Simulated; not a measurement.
The starting structures come from a database of crystals and need not be the phases stable at ambient conditions.

 Where the default PAW files enter, the runs use the earlier of the program's two default sets.

Data:

```yaml
crystal:
  lattice:
    - [5.07467, 0.00000, 0.00000]
    - [0.00000, 5.28340, 0.00000]
    - [0.00000, 0.00000, 5.10111]
  atoms:
    - { symbol: Zr, position: [0.26646, 0.03027, 0.74906] }
    - { symbol: Zr, position: [0.73354, 0.96973, 0.24906] }
    - { symbol: Zr, position: [0.26646, 0.46973, 0.24906] }
    - { symbol: Zr, position: [0.73354, 0.53027, 0.74906] }
    - { symbol: O, position: [0.53670, 0.22988, 0.50084] }
    - { symbol: O, position: [0.46330, 0.77012, 0.00084] }
    - { symbol: O, position: [0.53670, 0.27012, 0.00084] }
    - { symbol: O, position: [0.46330, 0.72988, 0.50084] }
    - { symbol: O, position: [0.06736, 0.36503, 0.60611] }
    - { symbol: O, position: [0.93264, 0.63497, 0.10611] }
    - { symbol: O, position: [0.06736, 0.13497, 0.10611] }
    - { symbol: O, position: [0.93264, 0.86503, 0.60611] }
```

Space group of this cell: Pca2_1. The cell is taken as given.

Computed with r2SCAN (plane waves, PAW).

The current runs along the normal of the first two printed vectors; no spin-orbit coupling. Scaled by the factor s: both lengths across the current (ions clamped). Meshes 6×6×6 and 6×6 across the current in all rows.

```csv
s,mean pressure (GPa),slowest mid-gap decay constant κ (1/Å)
0.98,10.9,?
1.00,-0.2,0.419
1.02,-9.4,0.410
```

Problem. Take the slope of the slowest mid-gap decay constant κ against ln s from the two given rows, extrapolate to s = 0.98, and say what the run there gives.

Solution. Slope = (0.410 − 0.419) / ln 1.02 = -0.454 1/Å. The line gives 0.419 + (-0.454) × ln 0.98 = 0.428 1/Å. The run gives 0.427 1/Å, which agrees with the line within the rounding of the values and the energy step of about 0.2 eV at which κ was sampled.
